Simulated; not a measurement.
A 96-atom cell of Ba on the Zr site in monoclinic ZrO2, charge −1, off equilibrium (a step of a relaxation). These are PBE, PAW (plane waves to 420 eV) values and carry that method's errors. 2×2×2 shifted k-points, spin-polarised from a moment of 1 μB. The relaxation began from the geometry relaxed at the charge before, with small random moves.

```
96
Lattice="10.379 0.000 -0.006 0.000 10.484 0.000 -1.801 0.000 10.606" Properties=species:S:1:pos:R:3 pbc="T T T"
Ba     1.050     0.018     1.202
Zr     0.779     2.437     3.769
Zr     3.451     2.773     1.535
Zr     3.072     4.986     4.188
O     -0.364     0.843     4.421
O      0.042     2.079     1.863
O      1.454     3.916     5.195
O      1.923     3.968     2.549
O      2.472     1.340     2.902
O      2.928     1.398     0.006
O      4.292     3.531     3.450
O      4.686     4.299     0.796
Zr     0.360     0.239     6.410
Zr    -0.114     2.366     9.051
Zr     2.577     2.841     6.844
Zr     2.097     4.989     9.515
O     -1.405     0.884     9.503
O     -0.818     1.824     7.028
O      0.496     3.883    10.503
O      0.989     3.975     7.846
O      1.478     1.265     8.041
O      1.937     1.353     5.451
O      3.334     3.514     8.761
O      3.812     4.334     6.114
Zr     1.260     5.447     1.129
Zr     0.859     7.631     3.801
Zr     3.572     8.052     1.556
Zr     3.071    10.257     4.210
O     -0.403     6.124     4.485
O      0.101     7.059     1.821
O      1.448     9.148     5.241
O      2.120     8.997     2.760
O      2.404     6.447     2.784
O      2.850     6.502     0.160
O      4.420     8.831     3.454
O      4.747     9.603     0.829
Zr     0.353     5.477     6.418
Zr    -0.090     7.617     9.063
Zr     2.583     8.112     6.855
Zr     2.143    10.274     9.508
O     -1.300     6.129     9.787
O     -0.837     7.008     7.115
O      0.747     8.959    10.421
O      1.012     9.227     7.830
O      1.485     6.513     8.083
O      1.946     6.601     5.440
O      3.380     8.770     8.737
O      3.833     9.574     6.097
Zr     6.463     0.238     1.107
Zr     5.998     2.405     3.742
Zr     8.675     2.884     1.546
Zr     8.229     5.025     4.232
O      4.803     0.911     4.493
O      5.242     1.727     1.836
O      6.645     3.899     5.196
O      7.067     3.972     2.533
O      7.594     1.267     2.750
O      8.028     1.389     0.068
O      9.365     3.510     3.581
O      9.810     4.495     0.852
Zr     5.536     0.258     6.368
Zr     5.057     2.418     9.049
Zr     7.796     2.872     6.826
Zr     7.343     5.024     9.491
O      3.895     0.895     9.787
O      4.291     1.722     7.132
O      5.719     3.916    10.460
O      6.184     3.988     7.828
O      6.622     1.322     7.987
O      7.153     1.365     5.392
O      8.521     3.517     8.774
O      8.966     4.429     6.172
Zr     6.392     5.406     1.094
Zr     5.992     7.648     3.797
Zr     8.625     7.923     1.637
Zr     8.262    10.259     4.175
O      4.774     6.144     4.508
O      5.256     6.934     1.857
O      6.689     9.145     5.179
O      7.129     9.181     2.541
O      7.564     6.478     2.803
O      7.976     6.593     0.122
O      9.506     8.772     3.437
O      9.327     9.541     0.653
Zr     5.526     5.465     6.420
Zr     5.043     7.590     9.041
Zr     7.808     8.100     6.837
Zr     7.275    10.309     9.316
O      3.832     6.121     9.795
O      4.305     6.950     7.147
O      5.584     9.168    10.393
O      6.196     9.225     7.776
O      6.667     6.525     8.084
O      7.118     6.601     5.453
O      8.541     8.742     8.768
O      8.993     9.623     6.114
```

**Question.** Which atoms (counted from 1) feel the largest forces, and how much energy is released by the end of this relaxation?

**Answer.** 
```
atom     Fx     Fy     Fz  size (eV/Å)
----  -----  -----  -----  -----------
O84   -0.20   0.00  -0.04         0.21
Zr75   0.07  -0.10   0.10         0.16
```
Relaxation lowers the energy by 0.046 eV.
